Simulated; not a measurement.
A 48-atom cell of Sb on the S site in monolayer 1H MoS2, charge 0, off equilibrium (a step of a relaxation). Method: PBE, PAW (plane waves to 420 eV). 3×3×1 Γ-centred k-points, spin-polarised from a moment of 1 μB. The relaxation began from host sites, with small random moves.

```
48
Lattice="12.739 0.000 0.000 -6.369 11.032 0.000 0.000 0.000 20.000" Properties=species:S:1:pos:R:3 pbc="T T T"
Mo    -0.037     1.861     9.926
Sb     1.589     0.941    11.712
S      1.625     0.929     8.398
Mo    -1.593     4.593     9.992
S      0.010     3.649    11.538
S      0.007     3.694     8.420
Mo    -3.183     7.353     9.999
S     -1.592     6.430    11.565
S     -1.591     6.440     8.441
Mo    -4.773    10.074     9.927
S     -3.220     9.180    11.550
S     -3.167     9.180     8.422
Mo     3.227     1.883     9.932
S      4.805     0.948    11.549
S      4.789     0.917     8.422
Mo     1.581     4.601    10.022
S      3.175     3.723    11.556
S      3.178     3.705     8.425
Mo     0.001     7.354     9.996
S      1.595     6.441    11.569
S      1.598     6.432     8.438
Mo    -1.591    10.108     9.970
S     -0.004     9.196    11.553
S      0.007     9.193     8.430
Mo     6.370     1.839     9.995
S      7.963     0.922    11.566
S      7.962     0.920     8.443
Mo     4.772     4.599     9.996
S      6.363     3.676    11.563
S      6.363     3.674     8.433
Mo     3.188     7.350     9.999
S      4.783     6.435    11.566
S      4.781     6.431     8.437
Mo     1.592    10.108    10.002
S      3.180     9.188    11.569
S      3.189     9.188     8.439
Mo     9.553     1.834    10.004
S     11.123     0.916    11.593
S     11.134     0.904     8.435
Mo     7.959     4.596     9.994
S      9.559     3.679    11.559
S      9.555     3.670     8.439
Mo     6.375     7.357     9.995
S      7.961     6.434    11.556
S      7.965     6.438     8.431
Mo     4.774    10.088    10.004
S      6.345     9.216    11.539
S      6.349     9.190     8.423
```

Question: Which atoms (counted from 1) feel the largest forces, and how much energy is released by the end of this relaxation?

Answer: 
| atom | Fx | Fy | Fz | size (eV/Å) |
|---|---|---|---|---|
| Sb2 | 0.12 | -0.25 | 4.02 | 4.03 |
| Mo1 | -0.42 | 0.12 | -0.64 | 0.77 |
| Mo13 | 0.51 | 0.35 | -0.39 | 0.73 |
| Mo16 | 0.19 | 0.13 | -0.69 | 0.73 |
| Mo22 | -0.08 | 0.09 | 0.69 | 0.70 |
Relaxation lowers the energy by 0.80 eV.
